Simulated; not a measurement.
Input and output of a self-consistent single point for ZrB2 (P6mm, 3 atoms in the cell) (unnamed code).

Level of theory: PBE (plane waves, PAW; the unnamed code).

```
CELL_PARAMETERS angstrom
      1.59292    -2.75903     0.00000
      1.59292     2.75903     0.00000
      0.00000     0.00000     3.54765
ATOMIC_POSITIONS crystal
  Zr 0.00000 0.00000 0.01409
  B  0.33333 0.66667 0.50000
  B  0.66667 0.33333 0.50000
```

Reference input (self-consistent single point, DFT, PBE, plane waves, default PAW files): basis.ecutwfc = 420 eV; kpoints.mp_grid.grid = 12 12 9; hamiltonian.xc = pbe; hamiltonian.pseudopotentials = {kind: paw} (the program's default PAW files); scf.occupations.method = fermi_dirac; scf.occupations.width = 0.1 eV. This run's input differs from it in these lines:

Unnamed-code input:
```diff
@@ -12,3 +12,3 @@
 kpoints:
-  mp_grid: { grid: [12, 12, 9] }
+  mp_grid: { grid: [20, 20, 15] }
 hamiltonian:
@@ -17,3 +17,3 @@
 scf:
-  occupations: { method: fermi_dirac, width: 0.1 eV }
+  occupations: { method: gaussian, width: 0.02 eV }
 output:
```

The program printed (abridged):

```
SCF iter   1: F=—  HF=-4498.701359 eV  |F-HF|=—  |Δ(HF+E_count)|=         —  Δρ=1.67e-3  dr2=8.20e-4  ethr=1.77e-3  ⟨swp⟩=5.7  Hψ=23043  notcnv=0
all-band conjugate gradients solve this SCF's bands
preconditioner: auto → none
SCF iter   2: F=—  HF=-4498.701230 eV  |F-HF|=—  |Δ(HF+E_count)|=   1.28e-4  Δρ=7.06e-4  dr2=9.88e-5  ethr=4.55e-6  ⟨swp⟩=2.4  Hψ=10618  notcnv=0
   [... lines left out ...]
SCF iter   4: F=—  HF=-4498.701255 eV  |F-HF|=—  |Δ(HF+E_count)|=   2.03e-6  Δρ=6.57e-5  dr2=3.75e-7  ethr=1.97e-8  ⟨swp⟩=2.7  Hψ=7649  notcnv=0  defer=1
iter 5 did not close the SCF: its close was put off for the readings that it lacked (scf_convergence_deferred on its scf_iter line)
SCF iter   5: F=-4498.701256 eV  HF=-4498.701256 eV  |F-HF|=5.69e-8  |Δ(HF+E_count)|=   6.54e-7  Δρ=1.30e-5  dr2=8.01e-8  ethr=2.08e-9  ⟨swp⟩=2.0  Hψ=7333  notcnv=0  defer=1
SCF iter   6: F=-4498.701256 eV  HF=-4498.701256 eV  |F-HF|=1.10e-9  |Δ(HF+E_count)|=   1.98e-8  Δρ=2.66e-6  dr2=1.73e-9  ethr=4.45e-10  ⟨swp⟩=2.1  Hψ=16451  notcnv=0
SCF 1 converged in 6 iterations: F = -4498.701256 eV  dr2 = 1.73e-9
Free energy (F): -4498.701256 eV
Internal energy: -4498.701204 eV  (E = F + TS)
E sigma→0 (E₀):  -4498.701230 eV
Entropy (-TS):   -0.000052 eV (-0.017 meV/atom)
Fermi energy:    15.563138 eV
--- Forces (eV/Å), atoms counted from 1 ---
  atom   1  Zr     0.00000000     0.00000000    -0.68004748
  atom   2  B      0.00000000    -0.00000000     0.34002248
  atom   3  B     -0.00000000     0.00000000     0.34002248
--- Stress (GPa, compression-positive) ---
       -2.749031      -0.000000       0.000000
       -0.000000      -2.749031       0.000000
        0.000000       0.000000      -1.436808
  P = ⅓ Tr σ = -2.3116 GPa (-23.116 kbar)
  The stress holds the Pulay correction. Without it, at fixed plane waves, as pw.x and ABINIT print it: P = -2.5003 GPa
```

The run converged in 6 iterations. Against the reference run the free energy rises by 2.3 meV/atom, the pressure moves little (-2.30 to -2.31 GPa) and the largest force hardly changes (0.682 to 0.680 eV/Å). The full log also holds: “iter 5 did not close the SCF: its close was put off for the readings that it lacked (scf_convergence_deferred on its scf_iter line)”.

The starting cell has typed, rounded lattice constants, without a prior relaxation at this level. Its lattice was rescaled by up to half a per cent. One atom was moved a little off its site on purpose. The unnamed code's pressure includes its estimate of the finite-basis (Pulay) stress.
